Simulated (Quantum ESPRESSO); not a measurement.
# A self-consistent single point of Ge3W5 (I4/mcm, 16 atoms in the cell) with Quantum ESPRESSO

Level of theory: PBEsol, PseudoDojo standard norm-conserving (PBESOL) pseudopotentials (plane waves; Quantum ESPRESSO).

This input was run:

```fortran
&control
    calculation = 'scf'
    prefix = 'scf'
    outdir = './work'
    pseudo_dir = './'
    tprnfor = .true.
    tstress = .true.
/
&system
    ibrav = 7
    celldm(1) = 18.71628218
    celldm(3) = 0.5108140663
    nat = 16
    ntyp = 2
    ecutwfc = 80
    occupations = 'smearing'
    smearing = 'cold'
    degauss = 0.0073499
/
&electrons
    conv_thr = 1.0e-11
/
ATOMIC_SPECIES
Ge    72.6300  Ge.upf
W    183.8400  W.upf
ATOMIC_POSITIONS crystal
Ge   -0.83922000    0.66961000    0.16961000
Ge   -0.16078000    0.33039000    0.83039000
Ge   -0.50000000    0.83039000    0.66961000
Ge   -0.50000000    0.16961000    0.33039000
Ge    0.00000000    0.75000000    0.75000000
Ge    0.00000000    0.25000000    0.25000000
W    -0.30512000    0.23076000    0.07436000
W    -0.69488000    0.76924000    0.92564000
W    -0.15640000    0.92564000    0.23076000
W    -0.84360000    0.07436000    0.76924000
W    -0.15640000    0.73076000    0.42564000
W    -0.84360000    0.26924000    0.57436000
W    -0.69488000    0.42564000    0.26924000
W    -0.30512000    0.57436000    0.73076000
W    -0.50000000    0.25000000    0.75000000
W    -0.50000000    0.75000000    0.25000000
K_POINTS automatic
4 4 4  0 0 0
```

Log, with long lists cut:

```
     G-vector sticks info
     --------------------
     sticks:   dense  smooth     PW     G-vecs:    dense   smooth      PW
     Sum        5003    5003   1469               161775   161775   25815

     bravais-lattice index     =            7
     lattice parameter (alat)  =      18.7163  a.u.
     unit-cell volume          =    1674.5249 (a.u.)^3
     number of atoms/cell      =           16
     number of atomic types    =            2
     number of electrons       =       224.00
     number of Kohn-Sham states=          134
     kinetic-energy cutoff     =      80.0000  Ry
     charge density cutoff     =     320.0000  Ry
     scf convergence threshold =      1.0E-11
     mixing beta               =       0.7000
     number of iterations used =            8  plain     mixing
     Exchange-correlation= PBESOL
                           (   1   4  10   8   0   0   0)

     crystal axes: (cart. coord. in units of alat)
               a(1) = (   0.500000  -0.500000   0.255407 )
               a(2) = (   0.500000   0.500000   0.255407 )
               a(3) = (  -0.500000  -0.500000   0.255407 )

     reciprocal axes: (cart. coord. in units 2 pi/alat)
               b(1) = (  1.000000 -1.000000  0.000000 )
               b(2) = (  0.000000  1.000000  1.957659 )
               b(3) = ( -1.000000  0.000000  1.957659 )

     ./Ge.upf
     Pseudo is Norm-conserving + core correction, Zval = 14.0
     Using radial grid of 1560 points,  6 beta functions with:

     ./W.upf
     Pseudo is Norm-conserving + core correction, Zval = 14.0
     Using radial grid of 1396 points,  8 beta functions with:

     atomic species   valence    mass     pseudopotential
     Ge               14.00    72.63000     Ge( 1.00)
     W                14.00   183.84000     W ( 1.00)

     16 Sym. Ops., with inversion, found ( 8 have fractional translation)

   Cartesian axes

     site n.     atom                  positions (alat units)
   [... lines left out ...]
                       cart. coord. in units 2pi/alat
        k(    1) = (   0.0000000   0.0000000   0.0000000), wk =   0.0312500
        k(    2) = (  -0.2500000   0.0000000   0.4894149), wk =   0.2500000
        k(    3) = (   0.5000000   0.0000000  -0.9788297), wk =   0.1250000
        k(    4) = (  -0.2500000   0.2500000   0.9788297), wk =   0.2500000
        k(    5) = (   0.5000000   0.2500000  -0.4894149), wk =   0.5000000
        k(    6) = (   0.2500000   0.2500000   0.0000000), wk =   0.1250000
        k(    7) = (   0.5000000  -0.5000000  -1.9576595), wk =   0.0625000
        k(    8) = (   0.0000000   0.0000000   0.9788297), wk =   0.0625000
        k(    9) = (   0.7500000   0.0000000  -0.4894149), wk =   0.2500000
        k(   10) = (   0.5000000   0.0000000   0.0000000), wk =   0.1250000
        k(   11) = (   0.7500000  -0.7500000  -1.9576595), wk =   0.1250000
        k(   12) = (   0.5000000  -0.5000000  -0.9788297), wk =   0.0625000
        k(   13) = (   0.0000000   0.0000000  -1.9576595), wk =   0.0312500

     Dense  grid:   161775 G-vectors     FFT dimensions: (  81,  90,  90)

     Initial potential from superposition of free atoms

     starting charge     223.9908, renormalised to     224.0000
     Self-consistent Calculation

     iteration #  1     ecut=    80.00 Ry     beta= 0.70
     Davidson diagonalization with overlap
     ethr =  1.00E-02,  avg # of iterations =  2.1

     Threshold (ethr) on eigenvalues was too large:
     Diagonalizing with lowered threshold

     Davidson diagonalization with overlap
     ethr =  2.38E-04,  avg # of iterations =  5.5

     total energy              =   -2586.61832135 Ry
     estimated scf accuracy    <       0.60720305 Ry

     iteration #  2     ecut=    80.00 Ry     beta= 0.70
     Davidson diagonalization with overlap
     c_bands:  1 eigenvalues not converged
     ethr =  2.71E-04,  avg # of iterations = 13.2

     total energy              =   -2585.80411191 Ry
     estimated scf accuracy    <       8.95679109 Ry

     iteration #  3     ecut=    80.00 Ry     beta= 0.70
     Davidson diagonalization with overlap
     c_bands:  1 eigenvalues not converged
     ethr =  2.71E-04,  avg # of iterations =  9.0

     total energy              =   -2586.82723032 Ry
     estimated scf accuracy    <       0.44926227 Ry

   [... 9 blocks of this kind left out ...]

     iteration # 13     ecut=    80.00 Ry     beta= 0.70
     Davidson diagonalization with overlap
     ethr =  2.15E-13,  avg # of iterations =  2.9

     total energy              =   -2586.87526559 Ry
     estimated scf accuracy    <          2.9E-11 Ry

     iteration # 14     ecut=    80.00 Ry     beta= 0.70
     Davidson diagonalization with overlap
     ethr =  1.00E-13,  avg # of iterations =  1.0
     End of self-consistent calculation

          k = 0.0000 0.0000 0.0000 ( 20169 PWs)   bands (ev):

   -53.9558 -53.9401 -53.9401 -53.9247 -53.9159 -53.9035 -53.9035 -53.8937
   -53.8611 -53.7094 -19.0025 -18.4001 -18.3989 -18.3989 -18.3571 -18.3571
   -18.3388 -18.3129 -18.3026 -18.2813 -18.2813 -18.2257 -18.1658 -18.1655
   -18.1244 -18.1244 -18.0610 -17.9887 -17.9887 -17.9832 -17.9781 -17.9731
   -17.9731 -17.8945 -17.8890 -17.8890 -17.8781 -17.8781 -17.8639 -17.2209
    -5.0417  -4.8909  -4.8909  -4.7443  -4.7377  -4.7377  -4.7350  -4.7279
    -4.7164  -4.6615  -4.4972  -4.4965  -4.4965  -4.4911  -4.4873  -4.4873
    -4.4834  -4.4769  -4.4754  -4.4754  -4.4750  -4.4733  -4.4714  -4.4714
    -4.4679  -4.4673  -4.4667  -4.4667  -4.4648  -4.4645   7.2412   9.1210
    10.0968  10.4815  10.4815  12.5741  13.1584  13.1584  13.3786  13.7012
    15.0140  15.0717  15.2635  15.3340  15.3340  15.6700  15.6700  15.6803
    16.1868  16.1868  16.4234  16.4234  16.5103  16.6502  16.8756  17.2383
    17.2383  17.2520  17.3957  17.5561  18.1046  18.1046  18.2830  18.3233
    18.7652  18.9776  18.9776  19.5867  20.2007  20.2007  20.7206  20.7206
    20.8637  21.0503  21.3168  21.4904  21.4904  21.5164  21.9383  22.0544
    22.1772  22.2740  22.2740  22.3135  22.4269  22.7080  22.7080  23.1341
    23.1910  23.2733  23.2879  23.2879  23.8005  23.8005

          k =-0.2500 0.0000 0.4894 ( 20240 PWs)   bands (ev):

   -53.9502 -53.9387 -53.9384 -53.9281 -53.9137 -53.9051 -53.9049 -53.8979
   -53.8394 -53.7321 -18.7706 -18.4088 -18.4010 -18.3821 -18.3815 -18.3243
   -18.3238 -18.3030 -18.3026 -18.2835 -18.2415 -18.2189 -18.1951 -18.1282
   -18.1220 -18.1162 -18.0776 -18.0272 -18.0059 -18.0003 -17.9983 -17.9857
   -17.9816 -17.9041 -17.9037 -17.8771 -17.8668 -17.8582 -17.8579 -17.4969
    -4.9859  -4.8687  -4.8687  -4.7605  -4.7605  -4.7420  -4.7325  -4.7301
    -4.7191  -4.7170  -4.4978  -4.4973  -4.4954  -4.4919  -4.4845  -4.4845
    -4.4833  -4.4779  -4.4765  -4.4761  -4.4756  -4.4743  -4.4726  -4.4725
    -4.4694  -4.4683  -4.4670  -4.4667  -4.4650  -4.4642   7.7394   9.2969
   [... lines left out ...]
     the Fermi energy is    20.5341 ev
!    total energy              =   -2586.87526559 Ry
   [... lines left out ...]
     atom    4 type  1   force =     0.00254479    0.00254479    0.00000000
     atom    5 type  1   force =    -0.00000000    0.00000000    0.00000000
     atom    6 type  1   force =     0.00000000    0.00000000   -0.00000000
     atom    7 type  2   force =    -0.00022855    0.00306211    0.00000000
     atom    8 type  2   force =     0.00022855   -0.00306211    0.00000000
     atom    9 type  2   force =    -0.00306211   -0.00022855    0.00000000
     atom   10 type  2   force =     0.00306211    0.00022855    0.00000000
     atom   11 type  2   force =     0.00022855    0.00306211   -0.00000000
     atom   12 type  2   force =    -0.00022855   -0.00306211   -0.00000000
     atom   13 type  2   force =     0.00306211   -0.00022855   -0.00000000
     atom   14 type  2   force =    -0.00306211    0.00022855   -0.00000000
     atom   15 type  2   force =     0.00000000    0.00000000   -0.00000000
     atom   16 type  2   force =     0.00000000    0.00000000   -0.00000000

     Total force =     0.011280     Total SCF correction =     0.000008

          total   stress  (Ry/bohr**3)                   (kbar)     P=      -82.36
  -0.00058712  -0.00000000  -0.00000000          -86.37       -0.00       -0.00
  -0.00000000  -0.00058712   0.00000000           -0.00      -86.37        0.00
  -0.00000000   0.00000000  -0.00050535           -0.00        0.00      -74.34

   JOB DONE.
```

The run converged in 14 iterations.

The starting cell comes from a database of computed structures (which also holds hypothetical and non-ambient phases and stackings), without a prior relaxation at this level. Spin-orbit coupling is off. Spin polarisation is off. With a pressure of about -8 GPa the cell is away from its equilibrium volume at this level.

Cost on one core of a shared machine: roughly 30 min.
